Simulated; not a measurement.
## A Pt slab with (111) faces (4 atoms a cell, 4 planes), at the in-plane lattice given

Calculation: PBE (plane waves to 420 eV, PAW).

Slab: 4 atoms; k 12x12x1, smearing 0.1 eV, dipole-corrected; all atoms relaxed from the ideal fcc plane spacing for this in-plane lattice, which is shorter than PBE's own for Pt, so the energy released includes relief of that compression; held to the start's symmetry, so lower structures may exist; spin-polarised from one start with parallel moments (other orders not tried) (start moments in μB, atoms counted from 1: Pt1 0.5, Pt2 0.5, Pt3 0.5, Pt4 0.5), no spin-orbit, no U. The starting moment vanished.

End structure:

```xyz
4
Lattice="2.7719 0.0000 0.0000 1.3859 2.4005 0.0000 0.0000 0.0000 26.5000" Properties=species:S:1:pos:R:3 pbc="T T T"
Pt     0.0000     0.0000     7.9074
Pt     1.3859     0.8002    10.2413
Pt     2.7719     1.6003    12.5484
Pt     0.0000     0.0000    14.8822
```

```yaml
work_function_of_the_top_face: 5.70 eV
energy_released_by_relaxation: 0.039 eV
magnetic_moment_of_the_cell: 0.00 μB
cost: about 4 core-minutes (a rough figure)
```
